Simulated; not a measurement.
Start from SnSe₂ in the CdI2 type structure (space group P-3m1, No. 164; a = 3.794 Å, c = 5.744 Å; layered, stacked along the Cartesian z axis).

Level of theory: plane-wave PAW DFT at the PBEsol-D3(BJ) level (unnamed code 420 eV), no spin-orbit coupling.

Strains are applied to the cell and any free atomic positions relax.

One change was made to it. Results:

```json
[
 {"quantity": "pressure (mean of the normal stresses, compression positive)", "base": "0.0 GPa", "after": "0.8 GPa"},
 {"quantity": "largest internal atomic displacement", "base": "–", "after": "0.012 Å"},
 {"quantity": "energy relative to the base (free energy F)", "base": "0 meV/atom", "after": "+0.9 meV/atom"}
]
```

### Question
Name the change that was made.
A) isotropic strain −0.50 %
B) isotropic strain +2.00 %
C) isotropic strain −2.50 %
D) isotropic strain +1.50 %
E) isotropic strain −1.50 %

### Answer
A, isotropic strain −0.50 %. For comparison, the energy relative to the base in the other runs: isotropic strain +1.50 % gives +7.2 meV/atom; isotropic strain +2.00 % gives +13 meV/atom; isotropic strain −1.50 % gives +8.1 meV/atom; isotropic strain −2.50 % gives +23 meV/atom.

A case with no gap was solved on a k-mesh chosen for an insulator, which is coarse for it. Stability against distortions was not tested. All final runs are without spin polarisation.
